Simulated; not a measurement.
Consider the following.

```
CELL_PARAMETERS angstrom
      0.00000     3.05585     3.05585
      3.05585     0.00000     3.05585
      3.05585     3.05585     0.00000
ATOMIC_POSITIONS crystal
  Ga 0.00000 0.00000 0.00000
  Sb 0.25000 0.25000 0.25000
```

Level of theory: PBE with spin-orbit coupling, rigid bands (plane waves, PAW). How the cell was made: cell and atoms relaxed with PBEsol.

Is this a good metal at this level?

No. No gap shows, but r2SCAN opens one on the same cell, so the missing gap may be the functional's error (that test had no spin-orbit coupling). N(E_F) = 0.00164 states/eV a cell at 300 K and the Drude plasma energy along the best axis is 0.134 eV, more than an order of magnitude under that of a simple or noble metal.
